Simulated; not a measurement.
We consider SrO2 (I4/mmm, No. 139; structure not from a measured cell), described by PBE0 (PAW).

Settings: plane-wave cutoff 460 eV, 10×10×10 k mesh, Fermi–Dirac smearing 0.01 eV, scalar-relativistic PAW data made under PBE.

Cell (relaxed with PBEsol):

```cif
data_O4Sr2
_chemical_formula_sum 'Sr2 O4'
_space_group_name_H-M_alt 'I4/mmm'
_space_group_IT_number 139
_space_group_name_Hall '-I 4 2'
_cell_length_a 3.51393
_cell_length_b 3.51393
_cell_length_c 6.61355
_cell_angle_alpha 90.000
_cell_angle_beta 90.000
_cell_angle_gamma 90.000
loop_
_atom_site_label
_atom_site_type_symbol
_atom_site_symmetry_multiplicity
_atom_site_Wyckoff_symbol
_atom_site_fract_x
_atom_site_fract_y
_atom_site_fract_z
_atom_site_occupancy
Sr1 Sr 2 a 0.00000 0.00000 0.00000 1
O1 O 4 e 0.00000 0.00000 0.38827 1
```
(The calculation used a cell of 3 atoms; values per cell refer to that cell.)

Problem. What does this level give for the band gap and Γ–Γ gap?

Solution. 
- band gap: 5.40 eV (on the SCF k mesh)
- Γ–Γ gap: 7.84 eV

Note: cell and atoms aren't relaxed at this level (largest force component 0.45 eV/Å, pressure 1.4 GPa).

Spin–orbit coupling is not included.

Computing time: roughly 6 core-minutes.

The program is an electronic-structure code.
